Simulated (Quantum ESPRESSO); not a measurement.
## Several settings converged on WSi2 (I4/mmm, 3 atoms in the cell)

```
WSi2
1.0
   -1.60018     1.60018     3.90326
    1.60018    -1.60018     3.90326
    1.60018     1.60018    -3.90326
Si W
2 1
Direct
  0.66500   0.66500   0.00000
  0.33500   0.33500   0.00000
  0.00000   0.00000   0.00000
```

Base method: PBE, GBRV 1.5 ultrasoft (PBE) pseudopotentials (plane waves; Quantum ESPRESSO).

Base settings: ecutwfc = 40 Ry; ecutrho = 320 Ry; occupations = smearing; smearing = gaussian; degauss = 0.0073499 Ry; potentials = {Si: si_pbe_v1.uspp.F.UPF, W: w_pbe_v1.2.uspp.F.UPF}; K_POINTS = automatic 7 7 7 0 0 0; conv_thr = 1e-09 Ry; mixing_beta = 0.3.

Core times come from one kind of shared machine, to one figure; runs under 30 s give none.

**Zone-centre phonons against the cutoff**

In this ladder: ph.x.tr2_ph = 1e-14; ph.x.fildyn = dyn.G; dynmat.x.fildyn = dyn.G; dynmat.x.asr = crystal. Moved along: ecutrho.

The mesh stays at the base's, so the ladder's end is converged at best in this setting alone.

Frequencies are those of the unrelaxed cell, without the LO-TO term of polar crystals.

Only quantities that move along the ladder and can be compared are tabulated.

| ecutwfc | lowest optical frequency (cm⁻¹) |
|---|---|
| 20 Ry | 271.6 |
| 28 Ry | 268.6 |
| 34 Ry | 268.7 |
| 40 Ry | 268.5 |

Coarsest ecutwfc that holds the lowest optical frequency within 1 cm⁻¹ of the last step, with all finer ones: 28 Ry; the step before is off by 3.1 cm⁻¹.

**The force threshold of a relaxation**

On WSi₂ (I4mm, 3 atoms in the cell): one atom moved by 0.15 angstrom.

In this ladder: calculation = relax; tprnfor = default; tstress = default.

The mesh stays at the base's, so the ladder's end is converged at best in this setting alone.

Only quantities that move along the ladder and can be compared are tabulated.

| forc_conv_thr | largest force left (eV/Å) | relaxation steps | core time / last (rough) |
|---|---|---|---|
| 0.0078 Ry/bohr | 0.0336 | 3 | 0.9 |
| 0.0019 Ry/bohr | 0.0337 | 3 | 0.6 |
| 0.00078 Ry/bohr | 0.0180 | 4 | 0.9 |
| 0.00019 Ry/bohr | 0.0008 | 5 | 1 |
| 3.9e-05 Ry/bohr | 0.0007 | 5 | 1 |

The two loosest thresholds take the same number of steps and end at nearly the same force, so the gap between their times is noise of the shared machine, and the time column shows no trend beyond it. A relaxation here must also meet an energy threshold of 1e-4 Ry, so it can go on after the force threshold is met.

Coarsest forc_conv_thr that holds the largest force left within 0.02 eV/Å of the last step, with all finer ones: 0.00078 Ry/bohr; the step before is off by 0.033 eV/Å.

On the base run: the starting cell has typed, rounded lattice constants, without a prior relaxation at this level. Its lattice was rescaled by up to half a per cent. Spin polarisation is off. In the base run, with a pressure of about 5 GPa the cell is away from its equilibrium volume at this level.
